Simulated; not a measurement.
# Configurations in cells of C (graphite)

Each row is the first configuration (A) less the second (B) in one cell. Values in eV.

Plane-wave PAW calculations with the program, its default PAW set, cutoff 420 eV, 500 eV for r2SCAN. The structures are at rest with PBE+D3(BJ), within the held lattices; other levels are single points on them. HSE06 runs on coarser k-point meshes, mended by the PBE difference between the two meshes. Neutral cells; Fermi-Dirac smearing of at most 0.05 eV in the solids, energies taken to zero width. The lattices are those relaxed with PBE+D3(BJ), so at other levels the solids can be strained, which adds to the spread. Larger cells are relaxed from a start prepared with the learned potential CHGNet, on a coarser mesh till forces fall under 0.03 eV/Å, which some starts already meet. A dispersion term (D3(BJ), or D4 for r2SCAN) was computed beside these levels and is taken off wherever the name lacks it. The PAW files were made for PBE and serve at the other functionals too. Space groups of crystals are read within 0.01 Å. Nuclei at rest; no vibrational terms. No structure search was made; lower ones may exist. No search over spin orders was made beyond those shown. No correction for cell size. C(0001) layer with Cu (no bond, above the top plane) less C(0001) layer with Cu (bound to 1 C, above the top plane); parallel moments: The state moves with the level: B has a net moment of 0.8 μB with r2SCAN and 0.7 μB with PBE. C(0001) layer with Cu (no bond, above the top plane) less C(0001) layer with Cu (bound to 1 C, above the top plane); parallel moments: The state moves with the level: B has a net moment of 0.8 μB with r2SCAN+D4 and 0.7 μB with PBE. C(0001) layer with Cu (no bond, above the top plane) less C(0001) layer with Cu (bound to 1 C, above the top plane); parallel moments: The state moves with the level: B has a net moment of 1.0 μB with HSE06 and 0.7 μB with PBE. C(0001) layer with H (bound to 1 C, above the top plane) less C(0001) layer with H (no bond, above the top plane); parallel moments: The state moves with the level: B is free of partly filled levels with HSE06 but metallic or partly filled with PBE. For some rows a cell is symmetric and got no random move, so less symmetric positions weren't tried.

| system | PBE | PBE+D3(BJ) | r2SCAN | r2SCAN+D4 | HSE06 |
|---|---|---|---|---|---|
| C(0001) layer with Cu (no bond, above the top plane) less C(0001) layer with Cu (bound to 1 C, above the top plane); parallel moments | 0.25 | 0.18 | 0.28 | 0.24 | 0.13 |
| C(0001) layer with 2 H (bound to 1 C, above the top plane and below the bottom plane) less C(0001) layer with 2 H (each bound to 1 C, both above the top plane) | -0.49 | -0.50 | -0.57 | -0.58 | -0.60 |
| C(0001) layer with H (bound to 1 C, above the top plane) less C(0001) layer with H (no bond, above the top plane); parallel moments | -0.89 | -0.92 | -0.99 | -0.99 | -0.89 |
| C(0001) layer with 2 H (each bound to 1 C, both above the top plane) less C(0001) layer with an H2 molecule (not bound to the layer, above the top plane) | 1.60 | (withheld) | 1.73 | 1.74 | 1.61 |

Question: Fill in the missing entries.

Answer: 
- C(0001) layer with 2 H (each bound to 1 C, both above the top plane) less C(0001) layer with an H2 molecule (not bound to the layer, above the top plane), PBE+D3(BJ): 1.58
